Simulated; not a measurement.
Start of a relaxation of a free triangular strip chain of Sb atoms:

```
CELL_PARAMETERS angstrom
     14.00000     0.00000     0.00000
      0.00000    11.00000     0.00000
      0.00000     0.00000     3.02400
ATOMIC_POSITIONS crystal
  Sb 0.41000 0.50000 0.00000
  Sb 0.59000 0.50000 0.50000
```

Level of theory: PBE (plane waves to 420 eV, PAW). Mesh 1×1×100. No spin polarisation, so a magnetic state wasn't tested. Isolated but for its images some 11 Å away. A hypothetical model. Values not marked SOC lack spin–orbit coupling. Fermi–Dirac width 0.02 eV. Atoms and the period are free.

Task: What does it relax into, and how much energy is released?

Result: The free energy falls by 0.013 eV a period.

```
CELL_PARAMETERS angstrom
     14.00000     0.00000     0.00000
      0.00000    11.00000     0.00000
      0.00000     0.00000     2.97188
ATOMIC_POSITIONS crystal
  Sb 0.40695 0.50000 0.00000
  Sb 0.59305 0.50000 0.50000
```
